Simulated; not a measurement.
A geometry from early in the relaxation of H2 on the (100) surface of germanium (2x1 monohydride; a constructed slab, bottom: dihydride, held), one in a cell of 66 Å², started at the site 'top H'.

```xyz
46
Lattice="8.1459 0.0000 0.0000 0.0000 8.1459 0.0000 0.0000 0.0000 31.5000" Properties=species:S:1:pos:R:3 pbc="T T T"
Ge     2.0365     0.0000    10.5506
Ge     2.0365     4.0729    10.5506
Ge     6.1094     0.0000    10.5506
Ge     6.1094     4.0729    10.5506
Ge     2.0365     2.0365    11.9906
Ge     2.0365     6.1094    11.9906
Ge     6.1094     2.0365    11.9906
Ge     6.1094     6.1094    11.9906
Ge    -0.0190     2.0365    13.4171
Ge    -0.0190     6.1094    13.4171
Ge     4.0920     2.0365    13.4171
Ge     4.0920     6.1094    13.4171
Ge    -0.0367     0.0000    14.8481
Ge    -0.0367     4.0729    14.8481
Ge     4.1096     0.0000    14.8481
Ge     4.1096     4.0729    14.8481
Ge     2.0365     0.0000    16.1882
Ge     2.0365     4.0729    16.1882
Ge     6.1094     0.0000    16.3753
Ge     6.1094     4.0729    16.3753
Ge     2.0365     2.0365    17.5704
Ge     2.0365     6.1094    17.5704
Ge     6.1094     2.0365    17.8529
Ge     6.1094     6.1094    17.8529
Ge     0.1234     2.0365    19.1560
Ge     0.1234     6.1094    19.1560
Ge     3.9496     2.0365    19.1560
Ge     3.9496     6.1094    19.1560
Ge     0.7734     0.0000    20.4184
Ge     0.7734     4.0729    20.4184
Ge     3.2995     0.0000    20.4184
Ge     3.2995     4.0729    20.4184
H      3.2426     0.0000     9.5455
H      3.2426     4.0729     9.5455
H      0.8304     0.0000     9.5455
H      0.8304     4.0729     9.5455
H      7.3155     0.0000     9.5455
H      7.3155     4.0729     9.5455
H      4.9033     0.0000     9.5455
H      4.9033     4.0729     9.5455
H      0.2488     0.0000    21.8827
H      0.2488     4.0729    21.8827
H      3.8241     0.0000    21.8827
H      3.8241     4.0729    21.8827
H     -0.1312     0.0000    23.7427
H      0.6288     0.0000    23.7427
```

Model: 46-atom slab, 12.3 Å thick at the start with caps and adatoms under the adsorbate (thin: gaps and levels are the slab's own), 3x3x1 mesh, Fermi-Dirac 0.01 eV, dipole correction, one frame; start symmetry kept, larger cells not searched; no spin, no spin-orbit, no U.

### Question
Which of the free atoms feel forces over three tenths of the largest in PBE with D3(BJ) dispersion run with an electronic-structure code, and what are they? Held atoms (counted from 1): 1, 2, 3, 4, 5, 6, 7, 8, 9, 10, 11, 12, 13, 14, 15, 16, 33, 34, 35, 36, 37, 38, 39, 40.

### Answer


| atom | Fx (eV/Å) | Fy | Fz |
|---|---|---|---|
| H41 | 0.05 | 0.00 | -0.45 |
| H46 | -0.36 | 0.00 | 0.25 |
| H45 | 0.33 | 0.00 | 0.26 |
